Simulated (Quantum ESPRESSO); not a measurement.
**A self-consistent single point of SnSe2 (P-3m1, 3 atoms in the cell) with Quantum ESPRESSO**

Computed with PBE, SSSP 1.1.2 efficiency (PBE) pseudopotentials (plane waves; Quantum ESPRESSO).

Input:

```fortran
&control
  calculation = 'scf',
  prefix = 'pwscf',
  outdir = './tmp',
  pseudo_dir = './',
  tprnfor = .true.,
  tstress = .true.,
/
&system
  ibrav = 0,
  nat = 3,
  ntyp = 2,
  ecutwfc = 40,
  ecutrho = 320,
  occupations = 'fixed',
  nbnd = 15,
/
&electrons
  conv_thr = 1.0d-9,
/
ATOMIC_SPECIES
Sn   118.7100  Sn_pbe_v1.uspp.F.UPF
Se    78.9710  Se_pbe_v1.uspp.F.UPF
ATOMIC_POSITIONS crystal
Sn    0.0000000000    0.0000000000    0.0000000000
Se    0.6666666667    0.3333333333    0.7571000000
Se    0.3333333333    0.6666666667    0.2429000000
K_POINTS automatic
7 7 4  0 0 0
CELL_PARAMETERS angstrom
   3.8257641080     0.0000000000     0.0000000000
  -1.9128820540     3.3132089064     0.0000000000
   0.0000000000     0.0000000000     6.4586390000
```

Output (repeated stretches shortened):

```
     Message from routine setup:
     using ibrav=0 with symmetry is DISCOURAGED, use correct ibrav instead
     G-vector sticks info
     --------------------
     sticks:   dense  smooth     PW     G-vecs:    dense   smooth      PW
     Sum        1159     583    163                53511    18931    3033

     bravais-lattice index     =            0
     lattice parameter (alat)  =       7.2296  a.u.
     unit-cell volume          =     552.4648 (a.u.)^3
     number of atoms/cell      =            3
     number of atomic types    =            2
     number of electrons       =        26.00
     number of Kohn-Sham states=           15
     kinetic-energy cutoff     =      40.0000  Ry
     charge density cutoff     =     320.0000  Ry
     scf convergence threshold =      1.0E-09
     mixing beta               =       0.7000
     number of iterations used =            8  plain     mixing
     Exchange-correlation= SLA  PW   PBE  PBE
                           (   1   4   3   4   0   0   0)

     crystal axes: (cart. coord. in units of alat)
               a(1) = (   1.000000   0.000000   0.000000 )
               a(2) = (  -0.500000   0.866025   0.000000 )
               a(3) = (   0.000000   0.000000   1.688196 )

     reciprocal axes: (cart. coord. in units 2 pi/alat)
               b(1) = (  1.000000  0.577350 -0.000000 )
               b(2) = (  0.000000  1.154701  0.000000 )
               b(3) = (  0.000000 -0.000000  0.592348 )

     ./Sn_pbe_v1.uspp.F.UPF
     Pseudo is Ultrasoft + core correction, Zval = 14.0
     Using radial grid of  891 points,  6 beta functions with:
     Q(r) pseudized with  6 coefficients,  rinner =    1.200   1.200   1.200
                                                       1.200   1.200

     ./Se_pbe_v1.uspp.F.UPF
     Pseudo is Ultrasoft + core correction, Zval =  6.0
     Using radial grid of  877 points,  6 beta functions with:
     Q(r) pseudized with  8 coefficients,  rinner =    1.300   1.300   1.300
                                                       1.300   1.300

     atomic species   valence    mass     pseudopotential
     Sn               14.00   118.71000     Sn( 1.00)
     Se                6.00    78.97100     Se( 1.00)

     12 Sym. Ops., with inversion, found

   Cartesian axes

     site n.     atom                  positions (alat units)
         1        Sn     tau(   1) = (   0.0000000   0.0000000   0.0000000  )
         2        Se     tau(   2) = (   0.5000000   0.2886751   1.2781331  )
         3        Se     tau(   3) = (  -0.0000000   0.5773503   0.4100628  )

     number of k points=    28
                       cart. coord. in units 2pi/alat
        k(    1) = (   0.0000000   0.0000000   0.0000000), wk =   0.0102041
        k(    2) = (   0.0000000   0.0000000   0.1480871), wk =   0.0204082
        k(    3) = (   0.0000000   0.0000000  -0.2961742), wk =   0.0102041
   [... 25 lines left out ...]

     Dense  grid:    53511 G-vectors     FFT dimensions: (  45,  45,  72)

     Smooth grid:    18931 G-vectors     FFT dimensions: (  30,  30,  50)

     Initial potential from superposition of free atoms

     starting charge      24.9998, renormalised to      26.0000

     Self-consistent Calculation

     iteration #  1     ecut=    40.00 Ry     beta= 0.70
     Davidson diagonalization with overlap
     ethr =  1.00E-02,  avg # of iterations =  2.5

     total energy              =    -250.29174692 Ry
     estimated scf accuracy    <       0.50855323 Ry

     iteration #  2     ecut=    40.00 Ry     beta= 0.70
     Davidson diagonalization with overlap
     ethr =  1.96E-03,  avg # of iterations =  2.6

     total energy              =    -250.42347262 Ry
     estimated scf accuracy    <       0.36594514 Ry

     iteration #  3     ecut=    40.00 Ry     beta= 0.70
     Davidson diagonalization with overlap
     ethr =  1.41E-03,  avg # of iterations =  2.5

     total energy              =    -250.50984954 Ry
     estimated scf accuracy    <       0.02931792 Ry

   [... 4 blocks of this kind left out ...]

     iteration #  8     ecut=    40.00 Ry     beta= 0.70
     Davidson diagonalization with overlap
     ethr =  2.63E-10,  avg # of iterations =  3.8

     total energy              =    -250.51627372 Ry
     estimated scf accuracy    <          5.7E-09 Ry

     iteration #  9     ecut=    40.00 Ry     beta= 0.70
     Davidson diagonalization with overlap
     ethr =  2.17E-11,  avg # of iterations =  4.1

     End of self-consistent calculation

          k = 0.0000 0.0000 0.0000 (  2371 PWs)   bands (ev):

   -15.3289 -15.3289 -15.2934 -15.2814 -15.2814  -7.8334  -6.2816  -0.0667
     5.3276   5.3276   5.6075   5.6511   5.6511   6.9673   8.9584

          k = 0.0000 0.0000 0.1481 (  2377 PWs)   bands (ev):

   -15.3289 -15.3289 -15.2934 -15.2814 -15.2814  -7.7815  -6.3865   0.2213
     4.6908   5.2946   5.2946   5.7024   5.7024   7.7050   8.9398

   [... 26 blocks of this kind left out ...]

     highest occupied, lowest unoccupied level (ev):     5.8512    6.6768

!    total energy              =    -250.51627373 Ry
     estimated scf accuracy    <          6.7E-10 Ry

     The total energy is the sum of the following terms:
     one-electron contribution =    -101.99000790 Ry
     hartree contribution      =      65.53872121 Ry
     xc contribution           =    -107.06097190 Ry
     ewald contribution        =    -107.00401513 Ry

     convergence has been achieved in   9 iterations

     Forces acting on atoms (cartesian axes, Ry/au):

     atom    1 type  1   force =     0.00000000   -0.00000000    0.00000000
     atom    2 type  2   force =     0.00000000   -0.00000000   -0.01469725
     atom    3 type  2   force =    -0.00000000   -0.00000000    0.01469725

     Total force =     0.020785     Total SCF correction =     0.000054

          total   stress  (Ry/bohr**3)                   (kbar)     P=       28.23
   0.00018856   0.00000000   0.00000000           27.74        0.00        0.00
   0.00000000   0.00018856   0.00000000            0.00       27.74        0.00
   0.00000000   0.00000000   0.00019849            0.00        0.00       29.20

   JOB DONE.
```

The run converged in 9 iterations.

The starting cell comes from a database of computed structures (which also holds hypothetical and non-ambient phases and stackings), without a prior relaxation at this level. Its lattice was rescaled by a random factor within 2.5 % of one.
